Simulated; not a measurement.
# PBE against r2SCAN: ZnS, S → Te

The parent structure is ZnS in the zinc blende structure (space group F-43m, No. 216; a = 5.4434 Å).

(Cell as relaxed with PBE.)

Levels (PAW): PBE (420 eV, no spin-orbit coupling); r2SCAN (500 eV, no spin-orbit coupling).

Each level relaxes its own structure.

```csv
base,PBE,r2SCAN
volume per atom,20.16 Å³,19.56 Å³
lattice parameter a,544.3 pm,538.9 pm
band gap,2.02 eV,2.70 eV
```

It is then changed as follows: Te takes the place of S on all its sites, then cell and atoms are relaxed.

| quantity | PBE | r2SCAN |
|---|---|---|
| band gap | 1.08 eV | 1.79 eV |
| shift of the gap caused by the change | -0.94 eV | -0.91 eV |
| shortest interatomic distance | 267.6 pm | 264.7 pm |

PBE's band gap lies 0.715 eV below r2SCAN's; PBE's shift of the gap caused by the change lies 0.03 eV below r2SCAN's; PBE's shortest interatomic distance lies 2.9 pm above r2SCAN's (1.1 %). Neither level is exact; r2SCAN is the comparison here, not a measurement.

With Te present, leaving out spin-orbit coupling can change the band edges. No phonon test of stability was made.
